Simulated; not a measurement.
Take AlAs in the zinc blende structure (space group F-43m, No. 216; a = 5.675 Å) as the base.

Levels (PAW): PBEsol (420 eV, without spin-orbit coupling); r2SCAN (500 eV, no spin-orbit coupling).

Its gap is 1.34 eV with PBEsol and 1.81 eV with r2SCAN.

Perturbation: N takes the place of As on all its sites; the structure is relaxed again.

With PBEsol the gap becomes 3.19 eV.

### Question
If the r2SCAN correction stayed the same, what would the r2SCAN gap be, and what does the r2SCAN run give?

### Answer
A rigid correction of +0.47 eV gives 3.66 eV. The r2SCAN run gives 3.94 eV, so the correction itself changes by +0.28 eV.

Single points use the geometry relaxed with PBEsol. Whether these cells are dynamically stable was not tested. This is not the structure that AlN has at room temperature and ambient pressure.
